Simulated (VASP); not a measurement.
## GaAs: energy against volume

GaAs (zinc blende, F-43m, 22.018 Å³/atom and stress up to 0.20 GPa in the relaxed cell, cube axes along x, y and z) under an equal strain ε along all three axes. LDA in VASP (plane waves, PAW), 480 eV, 10×10×10 Γ-centred mesh, Gaussian smearing 0.05 eV; ions are relaxed, or left where forces stay under 0.02 eV/Å, within the symmetry of each cell.

Here V stands for volume and E for E less E0.

| volume (Å³/atom) | E less E0 (meV/atom) | pressure (GPa) |
|---|---|---|
| 20.724 | 21.85 | 5.44 |
| 21.042 | 12.43 | 3.99 |
| 21.364 | 5.74 | 2.63 |
| 21.690 | 1.64 | 1.37 |
| 22.018 | 0.00 | 0.20 |
| 22.350 | 0.68 | -0.89 |
| 22.686 | 3.56 | -1.90 |
| 23.024 | 8.54 | -2.86 |
| 23.366 | 15.48 | -3.71 |
| 24.060 | ? | ? |

Question: Fit E against V with the third-order Birch-Murnaghan form, a cubic in V^(-2/3), and predict the withheld value at V = 24.060.

Answer: With u = V^(-2/3) - 0.127, the rows have u = 0.005541, 0.004202, 0.002881, 0.001576, 0.000296, -0.000968, -0.002215, -0.003440, -0.004648. Least squares gives E = -0.049 - 61.6·u + 714062·u² + 1840669·u³. Residuals (row less fit): 0.004, -0.007, -0.004, 0.005, 0.005, 0.002, -0.011, 0.002, 0.001; standard error 0.007 (degrees of freedom: 5). Its minimum lies at u = 0.000043, so V0 = (0.127043)^(-3/2) = 22.08. There d²E/du² = 1429000, so B0 = (4/9) × 22.08^(-7/3) × 1429000 × 0.160218 = 74.3 GPa (the last factor turns the table's units into GPa). At the withheld row, u = -0.007012, so E = -0.049 - 61.6 × (-0.007012) + 714062 × (-0.007012)² + 1840669 × (-0.007012)³ = 34.857 meV/atom. The calculation gives 34.66 meV/atom, 0.197 meV/atom below the prediction (0.6 % of the range of E in the table). The row lies outside the fitted rows, so this is an extrapolation. From the scatter of the fitted rows alone, a prediction at this place has a standard error of 0.029 meV/atom, so the miss is 6.8 times that.

This level leaves no gap over 0.05 eV at strain 3.00 %. Other structures, which can take over under pressure, weren't tried. The same form fitted to the pressure column gives B0' = 4.6. Rows are the converged runs of the series near zero and its far end; series whose fitted rows scatter by over a few per cent of the range, as at a crossing or softening among them, aren't shown in this form.
